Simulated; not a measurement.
```
CELL_PARAMETERS angstrom
      5.45851    -0.00541    -0.36069
      5.44381    16.39768    -0.85027
     -2.49422     1.35234    27.19367
ATOMIC_POSITIONS crystal
  Si 0.83572 0.98082 0.04387
  Si 0.19086 0.14389 0.05253
  Si 0.54154 0.31386 0.05428
  Si 0.84308 0.48950 0.05015
  Si 0.19118 0.64690 0.03982
  Si 0.52613 0.81287 0.04324
  Si 0.06756 0.04707 0.99938
  Si 0.30393 0.23729 0.00701
  Si 0.65258 0.40143 0.00170
  Si 0.89088 0.58384 0.99135
  Si 0.46230 0.69913 0.99285
  Si 0.51627 0.92820 0.99338
  Si 0.43231 0.97445 0.14533
  Si 0.77758 0.14291 0.15289
  Si 0.11138 0.31320 0.15056
  Si 0.43830 0.48022 0.15094
  Si 0.76984 0.64830 0.14612
  Si 0.10733 0.80937 0.14844
  Si 0.57855 0.06243 0.10016
  Si 0.90760 0.22680 0.10375
  Si 0.22690 0.40126 0.09982
  Si 0.54516 0.56736 0.09894
  Si 0.90846 0.73066 0.09400
  Si 0.21754 0.89110 0.09370
  Si 0.01859 0.97218 0.24893
  Si 0.35701 0.14110 0.25016
  Si 0.68919 0.30946 0.25175
  Si 0.02227 0.47726 0.25096
  Si 0.35530 0.64136 0.24982
  Si 0.69087 0.80766 0.25026
  Si 0.15642 0.05613 0.19990
  Si 0.48288 0.22765 0.20133
  Si 0.81512 0.39449 0.20098
  Si 0.13865 0.56254 0.19903
  Si 0.48473 0.72662 0.19924
  Si 0.80831 0.89144 0.19749
  Si 0.59600 0.97181 0.34952
  Si 0.94287 0.13716 0.35022
  Si 0.26424 0.30834 0.35177
  Si 0.61163 0.47228 0.35384
  Si 0.93602 0.63823 0.35306
  Si 0.27975 0.80107 0.35119
  Si 0.73171 0.05577 0.29995
  Si 0.06637 0.22369 0.30091
  Si 0.39697 0.39274 0.30212
  Si 0.72871 0.55713 0.30175
  Si 0.06487 0.72164 0.30106
  Si 0.39303 0.88813 0.29995
  Si 0.17356 0.96248 0.44809
  Si 0.52525 0.13984 0.44851
  Si 0.84469 0.30033 0.45347
  Si 0.20637 0.47001 0.45715
  Si 0.51546 0.63325 0.45692
  Si 0.86152 0.80312 0.45253
  Si 0.31308 0.05267 0.40240
  Si 0.64732 0.22264 0.39798
  Si 0.98480 0.38826 0.40655
  Si 0.31433 0.55387 0.40329
  Si 0.64786 0.71817 0.40569
  Si 0.97101 0.88349 0.39708
  Si 0.63100 0.99757 0.54112
  Si 0.21758 0.09856 0.53943
  Si 0.33459 0.31603 0.55754
  Si 0.91430 0.42938 0.55553
  Si 0.97743 0.66163 0.55693
  Si 0.53942 0.77923 0.55619
  Si 0.88928 0.04889 0.49711
  Si 0.23391 0.21721 0.50041
  Si 0.57525 0.37951 0.51004
  Si 0.90212 0.54911 0.50720
  Si 0.22331 0.72046 0.50865
  Si 0.55018 0.88254 0.50005
  Ni 0.21408 0.09068 0.71859
  Ni 0.00947 0.29557 0.73201
  Ni 0.82606 0.48276 0.73089
  Ni 0.61250 0.68719 0.72463
  Ni 0.41205 0.88075 0.71505
  Ni 0.25060 0.10339 0.62457
  Ni 0.04637 0.30442 0.62502
  Ni 0.86802 0.47953 0.63370
  Ni 0.68362 0.67318 0.62083
  Ni 0.45313 0.87592 0.62132
  Ni 0.73899 0.98929 0.62627
  Ni 0.53605 0.22433 0.63149
  Ni 0.32814 0.39052 0.63223
  Ni 0.16742 0.59019 0.63337
  Ni 0.93347 0.77404 0.62316
  Ni 0.94084 0.98654 0.71727
  Ni 0.73845 0.19500 0.72811
  Ni 0.55183 0.38854 0.73731
  Ni 0.34679 0.58764 0.73152
  Ni 0.14542 0.78227 0.72192
  Si 0.59533 0.09955 0.68090
  Si 0.35995 0.29860 0.69453
  Si 0.19551 0.48745 0.69269
  Si 0.97761 0.68223 0.68906
  Si 0.78363 0.88201 0.68132
  Si 0.17278 0.99217 0.65312
  Si 0.98109 0.20347 0.66946
  Si 0.73327 0.38654 0.66665
  Si 0.59167 0.58316 0.67159
  Si 0.36173 0.77183 0.65503
  Ni 0.40541 0.06395 0.91113
  Ni 0.18760 0.26461 0.92111
  Ni 0.94886 0.50076 0.91995
  Ni 0.75421 0.69643 0.92246
  Ni 0.57190 0.89239 0.91314
  Ni 0.42549 0.07657 0.81461
  Ni 0.24085 0.27841 0.82911
  Ni 0.02754 0.48974 0.82904
  Ni 0.81312 0.69370 0.82235
  Ni 0.61450 0.88564 0.81664
  Ni 0.88975 0.97882 0.81135
  Ni 0.70755 0.17598 0.82612
  Ni 0.50842 0.38668 0.83414
  Ni 0.29323 0.59016 0.82980
  Ni 0.08422 0.79194 0.82429
  Ni 0.14196 0.97894 0.92961
  Ni 0.92413 0.15243 0.92218
  Ni 0.69574 0.38293 0.92221
  Ni 0.49590 0.60062 0.92701
  Ni 0.27425 0.78947 0.92229
  Si 0.77222 0.05772 0.87917
  Si 0.58381 0.27218 0.89363
  Si 0.34661 0.49385 0.89908
  Si 0.12192 0.68958 0.88930
  Si 0.93766 0.89644 0.88334
  Si 0.99543 0.08324 0.78177
  Si 0.80268 0.28385 0.79671
  Si 0.60094 0.48916 0.79606
  Si 0.38984 0.69049 0.78981
  Si 0.20072 0.88235 0.77958
  Si 0.29407 0.98012 0.85250
  Si 0.13679 0.17027 0.85994
  Si 0.94335 0.38250 0.86367
  Si 0.71041 0.59648 0.86163
  Si 0.50276 0.79054 0.85945
  Si 0.56442 0.98330 0.74873
  Si 0.37671 0.18734 0.76134
  Si 0.19110 0.38747 0.77060
  Si 0.97579 0.58750 0.76490
  Si 0.78037 0.78714 0.75694
  Se 0.02975 0.87894 0.58349
  Se 0.49784 0.57155 0.58194
  Se 0.86235 0.20932 0.58042
  Se 0.09176 0.38264 0.97041
  Se 0.59781 0.13993 0.96580
  Se 0.91559 0.79574 0.96447
```

The first 72 atoms are the substrate (Si), the rest the film (NiSi).

Computed with PBE (plane waves to 420 eV, PAW). Spin–orbit coupling is left out; the runs are not spin-polarised; PBE gaps are too small against experiment. Its k-point mesh 5×2×1, Fermi–Dirac width 0.05 eV.

Problem. Describe the bonding at the interfaces and give the barriers.

Solution. A periodic stack without vacuum, MnP-type NiSi (1 0 0) on silicon (0 0 1), half a monolayer of Se at both interfaces (film strained to the substrate, faces as cut): substrate slab Si72, film Ni40Si30Se6, surface cells [[0, -1], [6, 2]] and [[0, -1], [5, -1]], film strained by -2.6 and -2.4 %, faces Si/Si and Ni/Ni as cut (like faces can put a slab off its formula).
The interface area is 89.8 Å², the period is 27.00 Å and the gaps between the outermost planes at the two interfaces is 0.62 and 0.57 Å. The Ni–Si contacts across the interfaces within 1.22 times the sum of covalent radii is 26, mean 2.47 Å, the Se–Si contacts across the interfaces within 1.22 times the sum of covalent radii is 8, mean 2.61 Å and the hole barrier (PBE, at the middle of a substrate layer that carries a field) is 0.04 eV. The electron barrier (PBE, at the middle of a substrate layer that carries a field) comes out as 0.57 eV and the slope of the mean potential energy in the substrate comes out as +1.1 MV/cm × e.
